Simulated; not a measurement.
Start of a relaxation of (Co,Rh)Si alloy cell CoRh3Si4 (FeSi (B20) type start), prepared with a machine-learned potential:

```
CELL_PARAMETERS angstrom
      4.66992     0.00017     4.67019
      0.00408     4.66627     4.66628
      0.00115    -4.66886     4.66886
ATOMIC_POSITIONS crystal
  Rh 0.84645 0.07989 0.42047
  Rh 0.86240 0.56741 0.93198
  Rh 0.64959 0.28419 0.92402
  Rh 0.63815 0.77974 0.43536
  Co 0.34707 0.58336 0.72787
  Rh 0.34811 0.07386 0.22014
  Co 0.15060 0.06763 0.92285
  Rh 0.15036 0.57806 0.43264
  Si 0.17322 0.40825 0.06316
  Si 0.15461 0.91527 0.58955
  Si 0.34157 0.23539 0.58784
  Si 0.33869 0.73874 0.05751
  Si 0.64133 0.92315 0.77114
  Si 0.64549 0.42368 0.28181
  Si 0.84034 0.42638 0.57554
  Si 0.87202 0.91501 0.05813
```

Method: PBE (plane waves to 420 eV, PAW). Scalar-relativistic, without spin–orbit coupling; the runs are not spin-polarised. Its k-point mesh 7×6×6, Fermi–Dirac width 0.05 eV.

Held fixed: nothing of the cell; free forces relaxed under 0.03 eV/Å.

What does it relax into, and how much energy is released?

The energy falls by 0.160 eV, and the end has space group P1.

```
CELL_PARAMETERS angstrom
      4.65593    -0.01196     4.65866
     -0.01032     4.65634     4.65703
      0.00989    -4.66005     4.66073
ATOMIC_POSITIONS crystal
  Rh 0.84732 0.07897 0.42431
  Rh 0.85870 0.56988 0.92555
  Rh 0.65127 0.27765 0.92359
  Rh 0.64287 0.77764 0.43190
  Co 0.34976 0.57843 0.72646
  Rh 0.34923 0.07411 0.22234
  Co 0.14955 0.07069 0.92456
  Rh 0.15126 0.57666 0.42771
  Si 0.16374 0.41646 0.07130
  Si 0.15809 0.91663 0.58930
  Si 0.34191 0.23958 0.58469
  Si 0.33608 0.74050 0.06727
  Si 0.64723 0.92430 0.76745
  Si 0.66010 0.41698 0.26614
  Si 0.83522 0.42551 0.57861
  Si 0.85764 0.91601 0.06882
```
